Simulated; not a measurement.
ZnGeP2: energy against strain

ZnGeP2 (chalcopyrite, I-42d, 20.503 Å³/atom and stress up to 0.01 GPa in the relaxed cell, c along z) under a strain ε along a (axis x), the other axes held. PBE in a plane-wave DFT program (PAW, default set), 420 eV, 9×9×9 Γ-centred mesh, Fermi-Dirac smearing 0.05 eV; ions are relaxed, or left where forces stay under 0.02 eV/Å, within the symmetry of each cell.

Here s stands for strain and y for E less E0.

| strain (%) | E less E0 (meV/atom) |
|---|---|
| -1.50 | 1.75 |
| -0.75 | 0.44 |
| 0.00 | 0.00 |
| 0.75 | 0.43 |
| 1.50 | 1.70 |
| 3.00 | ? |

Taking a parabola for y over the 5 complete rows: Least squares gives y = 0.003 - 0.0147·s + 0.7657·s². Residuals (row less fit): 0.002, -0.005, -0.003, 0.007, -0.004; standard error 0.007 (degrees of freedom: 2). Twice the quadratic coefficient over the volume, 2 × 0.7657 meV × 10⁴ × 0.1602 / 20.503 Å³, is the elastic constant C11 = 119.7 ± 0.5 GPa (± standard error of the fit, which holds the terms cut off).

Q: Estimate the missing y (s = 3.00); what did the run itself give?

A: y = 0.003 - 0.0147 × 3.00 + 0.7657 × 3.00² = 6.850 meV/atom. The calculation gives 6.70 meV/atom, 0.150 meV/atom below the prediction (2.2 % of the range of y in the table). The row lies outside the fitted rows, so this is an extrapolation. From the scatter of the fitted rows alone, a prediction at this place has a standard error of 0.030 meV/atom, so the miss is 5.0 times that.

A polynomial of degree 3 through the 8 other runs of the series gives 6.70 there, so most of the miss is curvature that the fit leaves out. Rows are the converged runs of the series near zero and its far end; series whose fitted rows scatter by over a few per cent of the range, as at a crossing or softening among them, aren't shown in this form, nor equations of state whose B0' disagrees with the runs' pressures. Most that stay on the fit to the last digits aren't either.
